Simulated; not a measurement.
## SiO2, response to strain

Take SiO2 in the rutile structure (space group P4_2/mnm, No. 136; a = 4.155 Å, c = 2.661 Å) as the base. Axes: x, y, z lie along a, b, c of the conventional cell.

Strains are applied to the cell and any free atomic positions relax.

Computed with plane-wave PAW DFT at the LDA level (unnamed code 420 eV), without spin-orbit coupling.

| change | electron mass | band gap | width of the top valence band | hole mass |
|---|---|---|---|---|
| base | 0.40 mₑ along c, 0.52 mₑ across (at Γ) | 5.81 eV | 2.76 eV | 1.7 mₑ along c, 1.1 mₑ across (at Γ) |
| uniaxial strain ε_zz = +0.60 % | 0.39 mₑ along z, 0.51 mₑ across (at Γ) | 5.68 eV | 2.73 eV | 1.6 mₑ along z, 1.1 mₑ across (at Γ) |
| uniaxial strain ε_zz = +1.20 % | 0.38 mₑ along z, 0.51 mₑ across (at Γ) | 5.55 eV | 2.71 eV | 1.6 mₑ along z, 1.1 mₑ across (at Γ) |
| uniaxial strain ε_zz = +1.80 % | 0.37 mₑ along z, 0.50 mₑ across (at Γ) | 5.42 eV | 2.68 eV | 1.6 mₑ along z, 1.1 mₑ across (at Γ) |
| uniaxial strain ε_zz = +2.40 % | 0.36 mₑ along z, 0.49 mₑ across (at Γ) | [?] | [?] | 1.5 mₑ along z, 1.1 mₑ across (at Γ) |
| uniaxial strain ε_zz = +3.00 % | 0.36 mₑ along z, 0.49 mₑ across (at Γ) | 5.17 eV | 2.63 eV | 1.5 mₑ along z, 1.1 mₑ across (at Γ) |

Task: Some entries are withheld; estimate them.

Result: 
- uniaxial strain ε_zz = +2.40 %, band gap: 5.29 eV
- uniaxial strain ε_zz = +2.40 %, width of the top valence band: 2.65 eV

Masses are band curvatures over ±0.01 Å⁻¹ around the edge. Stability against distortions was not tested.
